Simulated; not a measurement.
The (10-10) face of bulk 2H MoS2 can be cut between different planes. Symmetric, stoichiometric slabs relaxed in the 1x1 cell (38.1 Å²): top plane Mo + 2 S, 0.91 Å over the next in the ideal cut; top plane Mo + 2 S, 1.82 Å over the next in the ideal cut.

These are PBE with D3(BJ) dispersion (plane waves to 420 eV, PAW) values and carry that method's errors.

Q: Rank these by surface energy (lowest first), as PBE with D3(BJ) dispersion gives it.

A: the cut with an outer spacing of 0.91 Å (2.17 J/m²), the cut with an outer spacing of 1.82 Å (2.89 J/m²; 2 S–S bonds formed)
